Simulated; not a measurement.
Checking a run of the unnamed code on the (100) slab of Cr2FeSe3S (cut from a parent of space group no. 8; 14 atoms in the cell). The aim is a self-consistent single point with DFT, PBEsol, plane waves, PAW files made with PBE.

Cell that was meant: a = 3.5453 Å, b = 6.2368 Å, c = 23.4763 Å, α = 90.00°, β = 90.00°, γ = 90.00°.

Part of the input:

Unnamed-code input:
```yaml
    - { symbol: S, position_ang: [0.000000, 5.444190, 8.193393] }
    - { symbol: S, position_ang: [1.772665, 2.537094, 13.654403] }
basis:
  ecutwfc: 145.0
kpoints:
  mp_grid:
    grid: [5, 3, 1]
```

The program printed (abridged):

```
   [... lines left out ...]
PAW frozen core: S, regenerated for the run's functional, and the local potential with it
Initial density: superposition of atomic densities (neutral atoms: chi_scale 0, normalization atom)
Starting moments: Σ|m| = 20 μB on 6 of 14 sites
Initial wavefunctions: pseudopotential atomic-orbital guess
Eigensolver: davidson
Functional: x = pbesol(κ = 0.804, μ = 0.12345679012345678), c = pbesol(β = 0.046)
SCF iter   1: F=—  HF=-56371.374273 eV  |F-HF|=—  |Δ(HF+E_count)|=         —  Δρ=2.25e-1 (↑2.25e-1 ↓7.21e-2)  dr2=3.28e2  dr2_m=3.55e1  M=7.457 μB ∫|m|=8.261 μB  β_m=0.30  ethr=3.10e-3  ⟨swp⟩=9.1  Hψ=6957  notcnv=0  defer=7
Mixer restart at iter 1: flushing history
all-band conjugate gradients solve this SCF's bands
preconditioner: auto → LDOS
   [... lines left out ...]
SCF iter  25: F=—  HF=-56197.007231 eV  |F-HF|=—  |Δ(HF+E_count)|=   2.36e-8  Δρ=5.55e-6 (↑5.55e-6 ↓4.69e-6)  dr2=6.11e-8  dr2_m=1.18e-7  M=1.807 μB ∫|m|=11.533 μB  β_m=0.91  ethr=2.71e-10  ⟨swp⟩=2.0  Hψ=2320  notcnv=0  defer=202
SCF iter  26: F=-56197.007231 eV  HF=-56197.007231 eV  |F-HF|=2.01e-8  |Δ(HF+E_count)|=   5.14e-9  Δρ=1.89e-6 (↑1.89e-6 ↓5.99e-7)  dr2=2.48e-8  dr2_m=4.14e-9  M=1.807 μB ∫|m|=11.533 μB  ethr=3.12e-11  ⟨swp⟩=13.7  Hψ=8279  notcnv=0
SCF 1 converged in 26 iterations: F = -56197.007231 eV  dr2 = 2.48e-8
Crystal: 14 atoms, lattice volume = 519.101 Å³
Initial density: read from a saved state, or passed on in memory by an earlier SCF of this step, an earlier step, the calling program or the single point that …
Starting moments: Σ|m| = 20 μB on 6 of 14 sites; this step starts from the density that it was given
Initial wavefunctions: those read from a saved state, or passed on in memory by an earlier step or the calling program
iter 1 solved again at ethr=1.25e-11 eV; its pass at ethr=5.10e-7 eV (dr2=2.45e-8 eV) is discarded
   [... lines left out ...]
preconditioner: auto → LDOS
spin=Collinear: LDOS preconditioning applied to the charge; magnetization (m = ρ↑ − ρ↓) channel mixes plain (no charge-response kernel on spin).
Crystal: 14 atoms, lattice volume = 519.101 Å³
preconditioner: auto → LDOS
spin=Collinear: LDOS preconditioning applied to the charge; magnetization (m = ρ↑ − ρ↓) channel mixes plain (no charge-response kernel on spin).
Crystal: 14 atoms, lattice volume = 519.101 Å³
preconditioner: auto → LDOS
spin=Collinear: LDOS preconditioning applied to the charge; magnetization (m = ρ↑ − ρ↓) channel mixes plain (no charge-response kernel on spin).
Crystal: 14 atoms, lattice volume = 519.101 Å³
preconditioner: auto → LDOS
   [... lines left out ...]
  atom  14  S      0.00000000    -0.74624314     2.21999180
--- Stress (GPa, compression-positive) ---
       -4.266482       0.000000       0.000000
        0.000000      -5.210643      -0.715209
        0.000000      -0.715211     -14.068362
  P = ⅓ Tr σ = -7.8485 GPa (-78.485 kbar)
  The stress holds the Pulay correction. Without it, at fixed plane waves, as pw.x and ABINIT print it: P = -401.4625 GPa
```

### Question
Is anything amiss in this input, and did it matter?

### Answer
The run is not sound. The fault is a basis or grid far too coarse for these potentials. Far below the cutoff that the potentials were made for, the basis cannot represent the orbitals near the nuclei, and energies, forces and above all the stress go wrong. To fix it, restore the cutoff that the potentials need and check convergence. The run converged, with 69 iterations in all over 4 SCF loops without an error; against the sound input the free energy goes up by 29.7 eV/atom, the largest force goes from 1.398 to 6.321 eV/Å and the size of the net moment goes from 0.57 to 0.08 μB/atom. The two runs ended in different magnetic orders (at 145 eV the Cr moments point both ways, at 420 eV all one way), so the changes aren't those of the basis within one magnetic state.

An input that runs soundly differs in these lines (not the only fix; some lines may just follow from the change or write a value another way):
```diff
-  ecutwfc: 145.0
+  ecutwfc: 420.0
```

With that input, the run converged in 39 iterations: free energy E − TS (on the zero of these files) -56613.3794 eV; Fermi level (on the code's own zero) 3.16 eV; pressure averaged over the cell with its vacuum -2.86 GPa; largest force (vector length) 1.398 eV/Å; size of the cell's spin moment 8.00 μB (DFT, PBEsol, plane waves, PAW files made with PBE).

On the sound input: the starting cell comes from a database of computed structures (which also holds hypothetical and non-ambient phases and stackings), without a prior relaxation at this level. The slab is cut from that crystal, and its faces are unrelaxed. The magnetic order is the one reached from the typed start; others were not searched systematically. The starting moments were not all kept: one Fe moment turned against those of Cr, and the other nearly vanished. The two faces of this cut differ, and no dipole correction was used. Forces in this geometry exceed 1 eV/Å. Without a gap this mesh is coarse (it stands for a supercell whose shortest in-plane vector is 18 Å).

These are the values that this program gave, and no reference: magnetic slabs can end in a higher state.
